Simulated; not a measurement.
A set of related cells and their band gap.

Cell A: H2C3S (P-1), 12 atoms in the cell; this is a structure built by hand that this text hasn't matched to a measured one, k-point mesh 10×6×6 on the run's own vectors.
```xyz
12
Lattice="3.9392 -0.0135 -0.0083 0.7778 5.5742 0.3935 1.1150 1.4925 6.7919" Properties=species:S:1:pos:R:3 pbc="T T T"
C      2.1853     4.6550     2.4108
C      2.7834     4.0195     1.3507
C      4.0893     6.4077     7.0561
S      4.7496     6.2979     5.4611
C      3.6466     2.3981     4.7662
C      3.0486     3.0337     5.8264
C      1.7426     0.6454     0.1210
S      1.0823     0.7552     1.7159
H      1.9133     4.2327     3.3722
H      3.0662     2.9700     1.3599
H      3.9186     2.8204     3.8049
H      2.7657     4.0831     5.8172
```

Cell B: H2C3S (P2₁/c), 48 atoms in the cell; this is a structure built by hand that this text hasn't matched to a measured one, k-point mesh 5×5×3 on the run's own vectors.
```xyz
48
Lattice="7.3824 0.0000 -0.1234 0.0000 7.2345 0.0000 -2.9208 0.0000 11.1944" Properties=species:S:1:pos:R:3 pbc="T T T"
C     -1.3882     6.0980     8.5497
C     -0.2073     6.6913     8.1790
C      0.8247     6.3890     9.1088
S      2.4853     6.8331     9.2939
C      2.6058     5.9363    10.7749
C      4.3504     5.3261    -0.0578
C      0.4105     5.5778    10.1779
S     -1.2663     5.1825    10.0190
H      5.0349     6.1511     7.9232
H     -0.0904     7.3128     7.2943
H      6.4689     5.9357     0.1198
H      4.2272     4.7514     0.8562
C      5.8498     1.1365     2.5212
C      4.6689     0.5432     2.8919
C      3.6369     0.8455     1.9621
S      1.9763     0.4014     1.7770
C      1.8558     1.2982     0.2961
C      0.1112     1.9084    11.1287
C      4.0511     1.6568     0.8930
S      5.7279     2.0520     1.0519
H     -0.5733     1.0834     3.1477
H      4.5520    -0.0783     3.7767
H     -2.0073     1.2989    10.9511
H      0.2344     2.4831    10.2148
C      4.3894     2.4807     8.1184
C      3.2085     3.0741     8.4891
C      2.1765     2.7718     7.5593
S      0.5159     3.2159     7.3742
C      0.3954     2.3190     5.8933
C      1.5716     1.7089     5.5315
C      2.5907     1.9605     6.4902
S      4.2675     1.5652     6.6491
H     -2.0337     2.5338     8.7449
H      3.0916     3.6955     9.3739
H     -0.5469     2.3184     5.3540
H      1.6948     1.1341     4.6176
C      0.0722     4.7538     2.9525
C      1.2531     4.1605     2.5818
C      2.2851     4.4628     3.5117
S      3.9457     4.0186     3.6967
C      4.0662     4.9155     5.1777
C      2.8900     5.5256     5.5394
C      1.8709     5.2740     4.5807
S      0.1941     5.6693     4.4218
H      6.4953     4.7007     2.3260
H      1.3700     3.5390     1.6971
H      5.0085     4.9161     5.7170
H      2.7669     6.1004     6.4534
```

Cell C: H2C3S (Pnnm), 24 atoms in the cell; this is a structure built by hand that this text hasn't matched to a measured one, k-point mesh 9×4×4 on the run's own vectors.
```
CELL_PARAMETERS angstrom
      0.00000     0.00000     4.10891
      7.72604     0.00000     0.00000
      0.00000     9.55036     0.00000
ATOMIC_POSITIONS crystal
  C  0.00000 0.22095 0.34043
  C  0.00000 0.04665 0.31289
  C  0.00000 0.94904 0.43911
  S  0.00000 0.73128 0.48223
  C  0.00000 0.77905 0.65957
  C  0.00000 0.95335 0.68711
  C  0.00000 0.05096 0.56089
  S  0.00000 0.26872 0.51777
  H  0.00000 0.32599 0.26506
  H  0.00000 0.99359 0.20757
  H  0.00000 0.67401 0.73494
  H  0.00000 0.00641 0.79243
  C  0.50000 0.27905 0.84043
  C  0.50000 0.45335 0.81289
  C  0.50000 0.55096 0.93911
  S  0.50000 0.76872 0.98223
  C  0.50000 0.72095 0.15957
  C  0.50000 0.54665 0.18711
  C  0.50000 0.44904 0.06089
  S  0.50000 0.23128 0.01777
  H  0.50000 0.17401 0.76506
  H  0.50000 0.50641 0.70757
  H  0.50000 0.82599 0.23494
  H  0.50000 0.49359 0.29243
```

Cell D: H2C3S (Pna2₁), 48 atoms in the cell; this is a structure built by hand that this text hasn't matched to a measured one, k-point mesh 3×6×4 on the run's own vectors.
```
CELL_PARAMETERS angstrom
      9.43694     0.00000     0.00000
      0.00000     6.04604     0.00000
      0.00000     0.00000    10.59033
ATOMIC_POSITIONS crystal
  C  0.71480 0.78284 0.34312
  C  0.76409 0.62501 0.42530
  C  0.85434 0.47159 0.36248
  S  0.95105 0.23903 0.40536
  C  0.01301 0.20656 0.25225
  C  0.96264 0.36370 0.17022
  C  0.87219 0.51599 0.23329
  S  0.77643 0.74825 0.19023
  H  0.64574 0.92197 0.36344
  H  0.73617 0.62103 0.52480
  H  0.08235 0.06831 0.23094
  H  0.98936 0.36763 0.07048
  C  0.28520 0.21716 0.84312
  C  0.23591 0.37499 0.92530
  C  0.14566 0.52841 0.86248
  S  0.04895 0.76097 0.90536
  C  0.98699 0.79344 0.75225
  C  0.03736 0.63630 0.67022
  C  0.12781 0.48401 0.73329
  S  0.22357 0.25175 0.69023
  H  0.35426 0.07803 0.86344
  H  0.26383 0.37897 0.02480
  H  0.91765 0.93169 0.73094
  H  0.01064 0.63237 0.57048
  C  0.78520 0.28284 0.84312
  C  0.73591 0.12501 0.92530
  C  0.64566 0.97159 0.86248
  S  0.54895 0.73903 0.90536
  C  0.48699 0.70656 0.75225
  C  0.53736 0.86370 0.67022
  C  0.62781 0.01599 0.73329
  S  0.72357 0.24825 0.69023
  H  0.85426 0.42197 0.86344
  H  0.76383 0.12103 0.02480
  H  0.41765 0.56831 0.73094
  H  0.51064 0.86763 0.57048
  C  0.21480 0.71716 0.34312
  C  0.26409 0.87499 0.42530
  C  0.35434 0.02841 0.36248
  S  0.45105 0.26097 0.40536
  C  0.51301 0.29344 0.25225
  C  0.46264 0.13630 0.17022
  C  0.37219 0.98401 0.23329
  S  0.27643 0.75175 0.19023
  H  0.14574 0.57803 0.36344
  H  0.23617 0.87897 0.52480
  H  0.58235 0.43169 0.23094
  H  0.48936 0.13237 0.07048
```

Plane-wave PAW calculations with the program, its default PAW set, cutoff 420 eV, 500 eV for r2SCAN. The structures are at rest with PBE+D3(BJ); other levels are single points on them. Neutral cells; Fermi-Dirac smearing of at most 0.05 eV in the solids, energies taken to zero width. The lattices are those relaxed with PBE+D3(BJ), so at other levels the solids can be strained, which adds to the spread. Larger cells are relaxed from a start prepared with the learned potential CHGNet, on a coarser mesh till forces fall under 0.03 eV/Å, which some starts already meet. Cells are local rest points, mostly with their start's symmetry. A dispersion term ran beside these levels; it doesn't touch the electrons. Gaps are highest filled to lowest empty Kohn-Sham level on the run's k-point mesh, states of defects and surfaces included; edges off the mesh make the true gap smaller, and under 0.08 eV counts as none; a gap is called direct where the least direct separation is within 0.02 eV of it.

Problem. Give the band gap (eV) at the level r2SCAN, cell by cell.

Solution. 
```csv
system,r2SCAN
A,3.00 (indirect)
B,3.41
C,2.99
D,3.27
```

With r2SCAN the value is lowest for C and highest for B.

Problem. And at the other levels?

Solution. 
```
cell              PBE
----  ---------------
A     2.81 (indirect)
B                3.19
C                2.79
D                3.06
```

With PBE the value is lowest for C and highest for B.
